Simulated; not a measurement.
## ScCuO2: pressure series

Take ScCuO$_{2}$ (space group P6_3/mmc, No. 194; a = 3.203 Å, c = 11.284 Å) as the base.

Cell and atoms are relaxed at each pressure.

Computed with plane-wave PAW DFT at the PBEsol level (unnamed code 420 eV), without spin-orbit coupling.

Notes on the quantities. enthalpy: H = E + PV relative to the base's energy.

| change | shortest interatomic distance | enthalpy |
|---|---|---|
| base | 1.811 Å | – |
| pressure −2 GPa | 1.817 Å | -0.16 eV/atom |
| pressure −1 GPa | 1.814 Å | -0.08 eV/atom |
| pressure 0.9 GPa | 1.809 Å | +0.07 eV/atom |
| pressure 2.1 GPa | 1.806 Å | +0.16 eV/atom |
| pressure 4.5 GPa | 1.799 Å | +0.35 eV/atom |
| pressure 9 GPa | 1.789 Å | +0.68 eV/atom |
| pressure 15 GPa | 1.776 Å | +1.12 eV/atom |
| pressure 30 GPa | 1.749 Å | +2.16 eV/atom |

Load acts through the strain it causes; cell and atoms are relaxed under it. Stability against distortions was not tested. No other phases were tried under pressure. No Hubbard U is applied. All final runs are without spin polarisation.
